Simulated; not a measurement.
## Defect calculation: P_Al in zinc-blende AlP

Method: PBE, PAW (plane waves to 420 eV). The supercell holds 64 host sites (2×2×2 repeats of the unit cell), with a 2×2×2 shifted k-point sampling for the final energies. Site at the start: the Al site. Energies of charged states are corrected for periodic images (point charge plus alignment at distant sites). Dielectric constants: PBE linear response of the host. Host gap at this level: 1.63 eV. These values are not converged in cell size to better than tenths of an eV. PBE underestimates the host's gap, which shifts levels and can delocalise carriers. Spin–orbit coupling is left out. Each state is the lowest found from its start.

Formation energies E_f are given with the Fermi level at the valence-band maximum. Chemical conditions: Al-rich (Δμ(Al) = 0.00 eV, Δμ(P) = -1.26 eV; only phases computed here count, gases as isolated molecules at 0 K); P-rich (Δμ(Al) = -1.26 eV, Δμ(P) = 0.00 eV; only phases computed here count, gases as isolated molecules at 0 K). Reference phases: Al: fcc Al, P: black phosphorus.

```json
[
 {"charge": "+2", "moment (μB)": "not spin-polarised", "largest move off a lattice site (Å)": "0.12", "image correction with alignment (eV)": "0.68", "E_f, Al-rich (eV)": "2.44", "E_f, P-rich (eV)": "-0.09"},
 {"charge": "+1", "moment (μB)": "1.0", "largest move off a lattice site (Å)": "0.04", "image correction with alignment (eV)": "0.19", "E_f, Al-rich (eV)": "3.16", "E_f, P-rich (eV)": "0.63"},
 {"charge": "0", "moment (μB)": "not spin-polarised", "largest move off a lattice site (Å)": "0.04", "image correction with alignment (eV)": "0.00", "E_f, Al-rich (eV)": "4.22", "E_f, P-rich (eV)": "1.69"},
 {"charge": "−1*", "moment (μB)": "1.0", "largest move off a lattice site (Å)": "0.35", "image correction with alignment (eV)": "–", "E_f, Al-rich (eV)": "–", "E_f, P-rich (eV)": "–"}
]
```

* At charge −1 the added electron lies above the host's conduction-band edge at this level, so this cell gives no (0/−1) level in the gap. The large move off the lattice site shows that the defect still distorts around it, so the state needn't be a shallow one.

Only one start was run for each charge, so lower distorted structures aren't ruled out.

Transition levels above the valence-band maximum: ε(+2/+1) = 0.72 eV; ε(+1/0) = 1.07 eV. On the lower envelope of the bound states, inside the gap: (+2/+1) at 0.72 eV; (+1/0) at 1.07 eV.
